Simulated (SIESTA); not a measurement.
**A self-consistent single point of a (111) slab of BaF2 (cut from a parent of space group no. 225; 6 atoms in the cell) with SIESTA**

Level of theory: GGA PBE, numerical atomic orbitals TZP, PseudoDojo PBE standard norm-conserving potentials (rewritten from UPF to PSML) (SIESTA 5.4.2).

The input file:

```
# files in the folder: Ba.psml F.psml (PseudoDojo PBE standard)
SystemName  BaF2
SystemLabel BaF2

NumberOfAtoms                6
NumberOfSpecies              2
%block ChemicalSpeciesLabel
  1 56 Ba
  2 9 F
%endblock ChemicalSpeciesLabel
LatticeConstant              1.0 Ang
%block LatticeVectors
     4.370910000    0.000000000    0.000000000
     2.185455000    3.785319000    0.000000000
     0.000000000    0.000000000   19.353185000
%endblock LatticeVectors
AtomicCoordinatesFormat      Ang
%block AtomicCoordinatesAndAtomicSpecies
     0.000000000    0.000000000    7.892190137  1
     2.185452815    1.261771738   11.460994863  1
     4.370912185    2.523547262    7.000008308  2
     2.185452815    1.261771738    8.784391318  2
     0.000000000    0.000000000   10.568793682  2
     4.370912185    2.523547262   12.353176692  2
%endblock AtomicCoordinatesAndAtomicSpecies

XC.functional                GGA
XC.authors                   PBE
PAO.BasisSize                TZP
PAO.EnergyShift              0.01 Ry
MeshCutoff                   400 Ry
%block kgrid.MonkhorstPack
    3   0   0  0.0
    0   3   0  0.0
    0   0   1  0.0
%endblock kgrid.MonkhorstPack
OccupationFunction           FD
ElectronicTemperature        0.01 eV

MaxSCFIterations             150
SCF.Mixer.Method             Pulay
SCF.Mixer.Weight             0.1
SCF.Mixer.History            8
SCF.DM.Tolerance             1.0E-04
Diag.ParallelOverK           true
WriteForces                  true
```

Output, abridged:

```
reinit: Reading from file input.fdf

reinit: System Name: BaF2
reinit: System Label: BaF2

coor:   Atomic-coordinates input format  =     Cartesian coordinates
coor:                                          (in Angstroms)

siesta: Atomic coordinates (Bohr) and species
siesta:      0.00000   0.00000  14.91408  1        1
siesta:      4.12991   2.38440  21.65814  1        2
siesta:      8.25983   4.76881  13.22810  2        3
siesta:      4.12991   2.38440  16.60009  2        4
siesta:      0.00000   0.00000  19.97213  2        5
siesta:      8.25983   4.76881  23.34412  2        6

siesta: System type = slab

initatomlists: Number of atoms, orbitals, and projectors:      6    88    88

siesta: ******************** Simulation parameters ****************************
redata: Spin configuration                          = none
redata: Time-Reversal Symmetry                      = T
redata: Number of Atomic Species                    =        2
redata: Mesh Cutoff                                 =   400.0000 Ry
redata: Net charge of the system                    =     0.0000 |e|
redata: Min. number of SCF Iter                     =        0
redata: Max. number of SCF Iter                     =      150
redata: SCF convergence failure will abort job
redata: SCF mix quantity                            = Hamiltonian
redata: Mix DM or H after convergence               =   F
redata: Recompute H after scf cycle                 =   F
redata: Mix DM in first SCF step                    =   T
redata: No kicks to SCF
redata: DM Mixing Weight for Kicks                  =     0.5000
redata: Require Harris convergence for SCF          =   F
redata: Harris energy tolerance for SCF             =     0.000100 eV
redata: Require DM convergence for SCF              =   T
redata: DM tolerance for SCF                        =     0.000100
redata: Require EDM convergence for SCF             =   F
redata: EDM tolerance for SCF                       =     0.001000 eV
redata: Require H convergence for SCF               =   T
redata: Hamiltonian tolerance for SCF               =     0.001000 eV
redata: Require (free) Energy convergence for SCF   =   F
redata: (free) Energy tolerance for SCF             =     0.000100 eV
redata: Using DFT-D3 dispersion                     =   F
redata: Using Saved Data (generic)                  =   F
redata: Method of Calculation                       = Diagonalization
redata: Electronic Temperature                      =   116.0452 K
redata: Number of TDED substeps                     =        3
redata: Dynamics option                             = Single-point calculation
redata: Save all siesta data in one NC              =   F
redata: ***********************************************************************

%block SCF.Mixers
  Pulay
%endblock SCF.Mixers

%block SCF.Mixer.Pulay
  # Mixing method
  method pulay
  variant stable

  # Mixing options
  weight 0.1000
  weight.linear 0.1000
  history 8
%endblock SCF.Mixer.Pulay

DM_history_depth set to one: no extrapolation allowed by default for geometry relaxation
Size of DM history Fstack: 1
Total number of electrons:    48.000000
Total ionic charge:    48.000000

* ProcessorY, Blocksize:    1  64

* Orbital distribution balance (max,min):    88    88

 Kpoints in:            6 . Kpoints trimmed:            5

siesta: k-grid: Number of k-points = 5
siesta: k-points from Monkhorst-Pack grid
siesta: k-cutoff (effective) =     6.556 Ang
siesta: k-point supercell and displacements
siesta: k-grid:     3     0     0      0.000
siesta: k-grid:     0     3     0      0.000
siesta: k-grid:     0     0     1      0.000

diag: Algorithm                                     = D&C
diag: Parallel over k                               =   F
diag: Use parallel 2D distribution                  =   F
diag: Parallel block-size                           = 64
diag: Parallel distribution                         =     1 x     1
diag: Used triangular part                          = Lower
diag: Absolute tolerance                            =  0.100E-15
diag: Orthogonalization factor                      =  0.100E-05
diag: Memory factor                                 =  1.0000

superc: Internal auxiliary supercell:     5 x     5 x     1  =      25
superc: Number of atoms, orbitals, and projectors:    150   2200   2200

                        Single-point calculation

superc: Internal auxiliary supercell:     5 x     5 x     1  =      25
superc: Number of atoms, orbitals, and projectors:    150   2200   2200

outcell: Unit cell vectors (Ang):
        4.370910    0.000000    0.000000
        2.185455    3.785319    0.000000
        0.000000    0.000000   19.353185

outcell: Cell vector modules (Ang)   :    4.370910    4.370910   19.353185
outcell: Cell angles (23,13,12) (deg):     90.0000     90.0000     60.0000
outcell: Cell volume (Ang**3)        :    320.2040
new_DM -- step:     1
Initializing Density Matrix...

Attempting to read DM from file... Failed...
DM filled with atomic data:

InitMesh: MESH = 48 x 48 x 240 = 552960
InitMesh: Mesh cutoff (required, used) =   400.000   425.030 Ry

stepf: Fermi-Dirac step function

        iscf     Eharris(eV)        E_KS(eV)     FreeEng(eV)     dDmax    Ef(eV) dHmax(eV)
   scf:    1    -4208.885380    -4209.278710    -4209.278710  1.622276 -5.882407  9.428647
   scf:    2    -4212.035751    -4210.712360    -4210.712360  0.130099 -5.786810  7.349354
   scf:    3    -4212.956115    -4212.730812    -4212.730812  0.575498 -5.656762  0.885619
   scf:    4    -4212.834842    -4212.818890    -4212.818890  0.117617 -5.670402  0.736179
   scf:    5    -4212.819385    -4212.822395    -4212.822395  0.037701 -5.674091  0.728222
   scf:    6    -4212.844673    -4212.838947    -4212.838947  0.055509 -5.653109  0.046788
   [... 2 lines left out ...]
   scf:    9    -4212.839053    -4212.839041    -4212.839041  0.001783 -5.621615  0.010782
   scf:   10    -4212.839046    -4212.839044    -4212.839044  0.000641 -5.615309  0.003991
   scf:   11    -4212.839044    -4212.839044    -4212.839044  0.000458 -5.615055  0.002697
   scf:   12    -4212.839045    -4212.839045    -4212.839045  0.000112 -5.615078  0.000894
   scf:   13    -4212.839045    -4212.839045    -4212.839045  0.000079 -5.615090  0.000265

SCF Convergence by DM+H criterion
max |DM_out - DM_in|         :     0.0000787412
max |H_out - H_in|      (eV) :     0.0002648713
SCF cycle converged after 13 iterations

Using DM_out to compute the final energy and forces

siesta: E_KS(eV) =            -4212.8390

siesta: E_KS - E_eggbox =     -4212.8390

siesta: Atomic forces (eV/Ang):
     1    0.000002    0.000001   -0.124132
     2    0.000013    0.000008    0.124132
     3   -0.000013   -0.000008    0.016941
     4    0.000015    0.000009    0.176560
     5   -0.000014   -0.000008   -0.176559
     6   -0.000003   -0.000001   -0.016941
   Tot    0.000001    0.000001   -0.000000
   Max    0.176560
   Res    0.072164    sqrt( Sum f_i^2 / 3N )
   Max    0.176560    constrained

Stress tensor Voigt[x,y,z,yz,xz,xy] (kbar):        4.32        4.32       -0.27       -0.00       -0.00       -0.00
(Free)E + p*V (eV/cell)    -4213.3961
Target enthalpy (eV/cell)    -4212.8390

siesta: Program's energy decomposition (eV):
siesta: Ebs     =      -724.603210
siesta: Eions   =      6800.494272
siesta: Ena     =      1472.177855
siesta: Ekin    =      2147.776370
siesta: Enl     =       -80.796346
siesta: Eso     =         0.000000
siesta: Edftu   =         0.000000
siesta: DEna    =        15.876163
siesta: DUscf   =         2.955194
siesta: DUext   =         0.000000
siesta: Ex      =      -905.754713
siesta: Ec      =       -64.579295
siesta: Exc     =      -970.334008
siesta: Eharris =     -4212.839045
siesta: Etot    =     -4212.839045
siesta: FreeEng =     -4212.839045

siesta: Atomic forces (eV/Ang):
siesta:      1    0.000002    0.000001   -0.124132
siesta:      2    0.000013    0.000008    0.124132
siesta:      3   -0.000013   -0.000008    0.016941
siesta:      4    0.000015    0.000009    0.176560
siesta:      5   -0.000014   -0.000008   -0.176559
siesta:      6   -0.000003   -0.000001   -0.016941
siesta: ----------------------------------------
siesta:    Tot    0.000001    0.000001   -0.000000

siesta: Stress tensor (static) (eV/Ang**3):
siesta:     0.002694   -0.000002   -0.000000
siesta:    -0.000002    0.002696   -0.000000
siesta:    -0.000000   -0.000000   -0.000171

siesta: Cell volume =        320.204033 Ang**3

siesta: Pressure (static):
siesta:                Solid            Molecule  Units
siesta:          -0.00001895         -0.00001937  Ry/Bohr**3
siesta:          -0.00173976         -0.00177853  eV/Ang**3
siesta:          -2.78739643         -2.84952473  kBar

siesta: Electric dipole (a.u.)  =   -0.000000    0.000000    0.000000
siesta: Electric dipole (Debye) =   -0.000000    0.000000    0.000000
```

The run converged in 13 iterations.

The starting cell has typed, rounded lattice constants, without a prior relaxation at this level. The slab is cut from that crystal, and its faces are unrelaxed. Its lattice was rescaled by up to half a per cent. Spin polarisation is off, though cut faces can carry moments; a gap of a slab can lie between surface states. Values carry the incompleteness of an atom-centred basis.
